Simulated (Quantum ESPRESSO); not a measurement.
Output of a Quantum ESPRESSO run (abridged):

```
     Message from routine setup:
     using ibrav=0 with symmetry is DISCOURAGED, use correct ibrav instead
     G-vector sticks info
     --------------------
     sticks:   dense  smooth     PW     G-vecs:    dense   smooth      PW
     Sum        1617    1617    457                49317    49317    7249

     bravais-lattice index     =            0
     lattice parameter (alat)  =      10.6570  a.u.
     unit-cell volume          =    1210.3295 (a.u.)^3
     number of atoms/cell      =           12
     number of atomic types    =            2
     number of electrons       =        56.00
     number of Kohn-Sham states=           34
     kinetic-energy cutoff     =      45.0000  Ry
     charge density cutoff     =     180.0000  Ry
     scf convergence threshold =      1.0E-08
     mixing beta               =       0.7000
     number of iterations used =            8  plain     mixing
     Exchange-correlation= PBESOL
                           (   1   4  10   8   0   0   0)

     crystal axes: (cart. coord. in units of alat)
               a(1) = (   1.000000   0.000000   0.000000 )
               a(2) = (   0.000000   1.000000   0.000000 )
               a(3) = (   0.000000   0.000000   1.000000 )

     reciprocal axes: (cart. coord. in units 2 pi/alat)
               b(1) = (  1.000000  0.000000  0.000000 )
               b(2) = (  0.000000  1.000000  0.000000 )
               b(3) = (  0.000000  0.000000  1.000000 )

     ./Si.upf
     Pseudo is Norm-conserving + core correction, Zval =  4.0
     Using radial grid of 1510 points,  6 beta functions with:

     ./P.upf
     Pseudo is Norm-conserving + core correction, Zval =  5.0
     Using radial grid of 1298 points,  6 beta functions with:

     atomic species   valence    mass     pseudopotential
     Si                4.00    28.08500     Si( 1.00)
     P                 5.00    30.97380     P ( 1.00)

     24 Sym. Ops., with inversion, found (18 have fractional translation)

   Cartesian axes

     site n.     atom                  positions (alat units)
         1        Si     tau(   1) = (   0.0000000   0.5000000   0.5000000  )
         2        Si     tau(   2) = (   0.5000000   0.5000000   0.0000000  )
         3        Si     tau(   3) = (   0.5000000   0.0000000   0.5000000  )
         4        Si     tau(   4) = (   0.0000000   0.0000000   0.0000000  )
         5        P      tau(   5) = (   0.6082900   0.6082900   0.6082900  )
         6        P      tau(   6) = (   0.3917100   0.3917100   0.3917100  )
         7        P      tau(   7) = (   0.8917100   0.3917100   0.1082900  )
         8        P      tau(   8) = (   0.1082900   0.6082900   0.8917100  )
         9        P      tau(   9) = (   0.1082900   0.8917100   0.3917100  )
        10        P      tau(  10) = (   0.8917100   0.1082900   0.6082900  )
        11        P      tau(  11) = (   0.3917100   0.1082900   0.8917100  )
        12        P      tau(  12) = (   0.6082900   0.8917100   0.1082900  )

     number of k points=    11  Gaussian smearing, width (Ry)=  0.0100
                       cart. coord. in units 2pi/alat
        k(    1) = (   0.0000000   0.0000000   0.0000000), wk =   0.0160000
        k(    2) = (   0.0000000   0.0000000   0.2000000), wk =   0.0960000
        k(    3) = (   0.0000000   0.0000000   0.4000000), wk =   0.0960000
        k(    4) = (   0.0000000   0.2000000   0.2000000), wk =   0.1920000
        k(    5) = (   0.0000000   0.2000000   0.4000000), wk =   0.1920000
        k(    6) = (   0.0000000   0.4000000   0.4000000), wk =   0.1920000
        k(    7) = (   0.2000000   0.2000000   0.2000000), wk =   0.1280000
        k(    8) = (   0.2000000   0.2000000   0.4000000), wk =   0.3840000
        k(    9) = (   0.2000000   0.4000000   0.4000000), wk =   0.3840000
        k(   10) = (   0.4000000   0.4000000   0.4000000), wk =   0.1280000
        k(   11) = (   0.0000000   0.4000000   0.2000000), wk =   0.1920000

     Dense  grid:    49317 G-vectors     FFT dimensions: (  48,  48,  48)

     Initial potential from superposition of free atoms

     starting charge      55.9965, renormalised to      56.0000

     Self-consistent Calculation

     iteration #  1     ecut=    45.00 Ry     beta= 0.70
     Davidson diagonalization with overlap
     ethr =  1.00E-02,  avg # of iterations =  5.1

     Threshold (ethr) on eigenvalues was too large:
     Diagonalizing with lowered threshold

     Davidson diagonalization with overlap
     ethr =  3.25E-04,  avg # of iterations =  6.2

     total energy              =    -144.76256010 Ry
     estimated scf accuracy    <       0.19856964 Ry

     iteration #  2     ecut=    45.00 Ry     beta= 0.70
     Davidson diagonalization with overlap
     ethr =  3.55E-04,  avg # of iterations =  1.5

     total energy              =    -144.77380002 Ry
     estimated scf accuracy    <       0.01157563 Ry

     iteration #  3     ecut=    45.00 Ry     beta= 0.70
     Davidson diagonalization with overlap
     ethr =  2.07E-05,  avg # of iterations = 10.7

     total energy              =    -144.77643898 Ry
     estimated scf accuracy    <       0.00061632 Ry

   [... 2 blocks of this kind left out ...]

     iteration #  6     ecut=    45.00 Ry     beta= 0.70
     Davidson diagonalization with overlap
     ethr =  8.36E-10,  avg # of iterations =  4.3

     total energy              =    -144.77664230 Ry
     estimated scf accuracy    <       0.00000004 Ry

     iteration #  7     ecut=    45.00 Ry     beta= 0.70
     Davidson diagonalization with overlap
     ethr =  7.37E-11,  avg # of iterations =  3.3

     End of self-consistent calculation

          k = 0.0000 0.0000 0.0000 (  6187 PWs)   bands (ev):

    -5.5138  -2.4831  -2.4831  -2.4831  -0.3947  -0.3947  -0.3947   1.5311
     1.8946   1.8946   1.8946   3.7152   3.7152   3.7152   4.2193   4.2193
     4.7188   5.4920   5.4920   5.4920   6.7125   6.7125   6.7125   9.1234
     9.1234   9.1234  10.4559  10.4559  11.8016  12.3783  13.1348  13.1348
    13.1348  15.1921

          k = 0.0000 0.0000 0.2000 (  6163 PWs)   bands (ev):

    -5.3495  -3.1168  -2.3894  -2.3845  -0.3637  -0.2699   0.0921   0.7217
     1.4036   2.0507   2.2185   3.3322   3.6522   3.9177   4.3301   4.4351
     4.9351   5.5667   6.1191   6.2401   6.4257   6.5026   7.3025   8.7651
     9.0051   9.4527   9.7087  10.4977  12.1231  12.3241  13.0405  13.1372
    13.2559  13.2791

   [... 9 blocks of this kind left out ...]

     the Fermi energy is    10.2866 ev

!    total energy              =    -144.77664231 Ry
     estimated scf accuracy    <          1.9E-09 Ry
     smearing contrib. (-TS)   =      -0.00093019 Ry
     internal energy E=F+TS    =    -144.77571212 Ry

     The total energy is F=E-TS. E is the sum of the following terms:
     one-electron contribution =      53.49664093 Ry
     hartree contribution      =       5.94660618 Ry
     xc contribution           =     -46.02554879 Ry
     ewald contribution        =    -158.19341044 Ry

     convergence has been achieved in   7 iterations

     Forces acting on atoms (cartesian axes, Ry/au):

     atom    1 type  1   force =     0.00000000   -0.00000000    0.00000000
     atom    2 type  1   force =    -0.00000000    0.00000000    0.00000000
     atom    3 type  1   force =     0.00000000    0.00000000   -0.00000000
     atom    4 type  1   force =     0.00000000    0.00000000   -0.00000000
     atom    5 type  2   force =     0.01043290    0.01043290    0.01043290
     atom    6 type  2   force =    -0.01043290   -0.01043290   -0.01043290
     atom    7 type  2   force =    -0.01043290   -0.01043290    0.01043290
     atom    8 type  2   force =     0.01043290    0.01043290   -0.01043290
     atom    9 type  2   force =     0.01043290   -0.01043290   -0.01043290
     atom   10 type  2   force =    -0.01043290    0.01043290    0.01043290
     atom   11 type  2   force =    -0.01043290    0.01043290   -0.01043290
     atom   12 type  2   force =     0.01043290   -0.01043290    0.01043290

     Total force =     0.051111     Total SCF correction =     0.000029

          total   stress  (Ry/bohr**3)                   (kbar)     P=       41.02
   0.00027883   0.00000000   0.00000000           41.02        0.00        0.00
   0.00000000   0.00027883   0.00000000            0.00       41.02        0.00
   0.00000000   0.00000000   0.00027883            0.00        0.00       41.02

   JOB DONE.
```

Q: What input produced this log?

A: Other spellings and defaults could give the same log, and not every line can be read from it. The input that was run (DFT, PBEsol, plane waves, PseudoDojo standard norm-conserving (PBESOL) pseudopotentials):

```fortran
&CONTROL
  calculation = 'scf',
  outdir = './work',
  pseudo_dir = './',
  tprnfor = .true.,
  tstress = .true.,
/
&SYSTEM
  ibrav = 0,
  nat = 12,
  ntyp = 2,
  ecutwfc = 45,
  occupations = 'smearing',
  smearing = 'gaussian',
  degauss = 0.0099958,
/
&ELECTRONS
  conv_thr = 1e-8,
/
ATOMIC_SPECIES
Si    28.0850  Si.upf
P     30.9738  P.upf
CELL_PARAMETERS {angstrom}
   5.6394360000     0.0000000000     0.0000000000
   0.0000000000     5.6394360000     0.0000000000
   0.0000000000     0.0000000000     5.6394360000
ATOMIC_POSITIONS {alat}
Si    0.0000000000    0.5000000000    0.5000000000
Si    0.5000000000    0.5000000000    0.0000000000
Si    0.5000000000    0.0000000000    0.5000000000
Si    0.0000000000    0.0000000000    0.0000000000
P     0.6082900000    0.6082900000    0.6082900000
P     0.3917100000    0.3917100000    0.3917100000
P     0.8917100000    0.3917100000    0.1082900000
P     0.1082900000    0.6082900000    0.8917100000
P     0.1082900000    0.8917100000    0.3917100000
P     0.8917100000    0.1082900000    0.6082900000
P     0.3917100000    0.1082900000    0.8917100000
P     0.6082900000    0.8917100000    0.1082900000
K_POINTS {automatic}
5 5 5  0 0 0
```

The starting cell comes from a database of computed structures (which also holds hypothetical and non-ambient phases and stackings), without a prior relaxation at this level. Its lattice was rescaled by a random factor within 2.5 % of one. With a pressure of about 4 GPa the cell is away from its equilibrium volume at this level. The run gives no clean gap (levels at the Fermi energy touch, overlap or are partly filled at this smearing), which alone does not show that the compound is a metal.
